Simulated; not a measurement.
The parent structure is BN in the h-BN type structure (space group P6_3/mmc, No. 194; a = 2.500 Å, c = 6.412 Å; layered, stacked along the Cartesian z axis).

Now apply this change: a hydrostatic pressure of 9 GPa.

Levels (PAW): PBEsol-D3(BJ) (420 eV, no spin-orbit coupling); r2SCAN (500 eV, no SOC); HSE06 (420 eV, no SOC); PBEsol+SOC (420 eV, noncollinear with spin-orbit coupling).

One geometry, relaxed with PBEsol-D3(BJ), under each level:

Notes on the quantities. electron mass: principal values.

```tsv
level	band gap	lowest conduction level above the VBM at special points	electron mass
PBEsol-D3(BJ)	3.87 eV	M 3.95 eV; H 4.37 eV; L 4.46 eV; K 5.28 eV	0.32, 0.73, 1.9 mₑ (off the special points)
r2SCAN	4.59 eV	M 4.66 eV; H 5.13 eV; L 5.17 eV; K 6.03 eV	0.32, 0.76, 1.8 mₑ (off the special points)
HSE06	?	?	–
PBEsol+SOC	3.87 eV	M 3.95 eV; H 4.37 eV; L 4.46 eV; K 5.28 eV	0.32, 0.73, 1.9 mₑ (off the special points)
```

Question: Give the withheld HSE06 results.

Answer: 
- HSE06, band gap: 5.32 eV
- HSE06, lowest conduction level above the VBM at special points: M 5.39 eV; H 5.87 eV; L 5.92 eV; Γ 7.89 eV (K was not sampled with HSE06)

Single points use the geometry relaxed with PBEsol-D3(BJ). Their cutoffs differ, which shifts pressures a little. HSE06 was sampled on its mesh, a few special points and the semilocal edge points, so its gap is an upper bound. Differences between runs with and without spin-orbit coupling are approximate. Load acts through the strain it causes; cell and atoms are relaxed under it. Effective masses come from finite differences of ±0.01 Å⁻¹. Whether these cells are dynamically stable was not tested. No other phases were tried under pressure. No dispersion term is included in some or all runs, though the crystal is layered or molecular.
